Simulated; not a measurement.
Here is the system:

End structure of the (101) surface of tetragonal CuAl2 in its 1x1 cell (cut with top plane Al, bottom plane Al), outermost plane spacing 1.21 Å in the ideal cut (one of several cuts of this face), with 2 Al a cell over the bulk's ratio:

```yaml
crystal:
  lattice:
    - [4.92730, 0.00000, 0.00000]
    - [1.20947, 4.77656, 0.00000]
    - [0.00000, 0.00000, 27.00000]
  atoms:
    - { symbol: Al, position: [0.62608, 0.90414, 0.31953] }
    - { symbol: Al, position: [0.76348, 0.38116, 0.34646] }
    - { symbol: Cu, position: [0.27827, 0.28467, 0.35949] }
    - { symbol: Al, position: [0.13657, 0.82733, 0.37175] }
    - { symbol: Al, position: [0.62765, 0.97015, 0.42146] }
    - { symbol: Cu, position: [0.48238, 0.49870, 0.42939] }
    - { symbol: Al, position: [0.01674, 0.35711, 0.44274] }
    - { symbol: Al, position: [0.14449, 0.84489, 0.48570] }
    - { symbol: Cu, position: [0.68228, 0.69733, 0.50000] }
    - { symbol: Al, position: [0.53471, 0.23511, 0.51430] }
    - { symbol: Al, position: [0.02249, 0.36287, 0.55726] }
    - { symbol: Cu, position: [0.88091, 0.89722, 0.57061] }
    - { symbol: Al, position: [0.40946, 0.75195, 0.57854] }
    - { symbol: Al, position: [0.55227, 0.24303, 0.62825] }
    - { symbol: Cu, position: [0.09493, 0.10133, 0.64051] }
    - { symbol: Al, position: [0.99845, 0.61613, 0.65355] }
    - { symbol: Al, position: [0.47546, 0.75352, 0.68047] }
```

Slab: 17 atoms, Al12Cu5, 10.7 Å thick at the start; k 8x8x1, smearing 0.1 eV, dipole-corrected; all atoms relaxed; held to the start's symmetry, so lower structures may exist; no spin, no spin-orbit, no U.

Problem. Estimate the work function of the top face that PBE returns for this input.

Solution. 3.99 eV
